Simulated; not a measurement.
Al2Cu: response to strain

Start from Al₂Cu (space group I4/mcm, No. 140; a = 6.059 Å, c = 4.874 Å). Axes: x, y, z lie along a, b, c of the conventional cell.

Strains are applied to the cell and any free atomic positions relax; under biaxial strain the out-of-plane vector relaxes too.

All numbers come from PBE (plane waves to 420 eV, PAW, scalar-relativistic without spin-orbit coupling), earlier PAW set.

Notes on the quantities. energy relative to the base: free energy F; pressure: mean of the normal stresses, compression positive.

| variant | energy relative to the base | shortest interatomic distance | pressure |
|---|---|---|---|
| base | 0 meV/atom | 243.7 pm | 0.0 GPa |
| biaxial strain −4.16 %, plane normal [001], relaxed out of plane | +32 meV/atom | 252.0 pm | 5.2 GPa |
| uniaxial strain ε_yy = −5.61 % | +26 meV/atom | 243.7 pm | 6.7 GPa |
| uniaxial strain ε_zz = −1.48 % | +1.8 meV/atom | 240.1 pm | 1.5 GPa |
| tensor shear ε_xy = +0.82 % | +0.5 meV/atom | 243.7 pm | 0.0 GPa |
| tensor shear ε_xy = +1.51 % | +1.6 meV/atom | 243.7 pm | 0.0 GPa |

Without a gap, meshes like the base's 12×12×12 leave anisotropic stresses uncertain by several tenths of a GPa, and small strain energies with them. Stability against distortions was not tested. The final runs are not spin-polarised.

The program is a code for electronic structure.
